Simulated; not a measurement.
The starting structures come from a database of crystals and need not be the phases stable at ambient conditions.

 Where the default PAW files enter, the runs use the earlier of the program's two default sets.

# Evanescent states of MgO (P6_3mc, wurtzite, not sure to be the ambient phase, 4 atoms a cell, 11.8 Å³ an atom) along the normal of (110)

Method: r2SCAN (plane waves, PAW).

The gap is the functional's own. No spin-orbit coupling. Mid-gap values are interpolated on the energy grid.

Energies count from the valence-band top; κ is the least over a 6×6 mesh across the current.

| E (eV) | κ (1/Å) | where |
|---|---|---|
| 0.10 | 0.246 | Γ |
| 0.30 | 0.272 | Γ |
| 0.50 | 0.293 | Γ |
| 0.70 | 0.310 | Γ |
| 0.90 | 0.323 | Γ |
| 1.10 | ? | Γ |
| 1.30 | ? | Γ |
| 1.50 | ? | Γ |
| 1.70 | ? | Γ |
| 1.90 | ? | Γ |
| 2.10 | ? | Γ |
| 2.30 | ? | Γ |
| 2.50 | ? | Γ |
| 2.70 | ? | Γ |
| 2.90 | ? | Γ |
| 3.10 | ? | Γ |
| 3.30 | 0.259 | Γ |
| 3.50 | 0.232 | Γ |
| 3.70 | 0.198 | Γ |
| 3.90 | 0.151 | Γ |
| 4.10 | 0.069 | Γ |

Fill in the missing entries.


- 1.10, κ (1/Å): 0.332
- 1.30, κ (1/Å): 0.339
- 1.50, κ (1/Å): 0.343
- 1.70, κ (1/Å): 0.344
- 1.90, κ (1/Å): 0.343
- 2.10, κ (1/Å): 0.339
- 2.30, κ (1/Å): 0.333
- 2.50, κ (1/Å): 0.324
- 2.70, κ (1/Å): 0.313
- 2.90, κ (1/Å): 0.299
- 3.10, κ (1/Å): 0.281
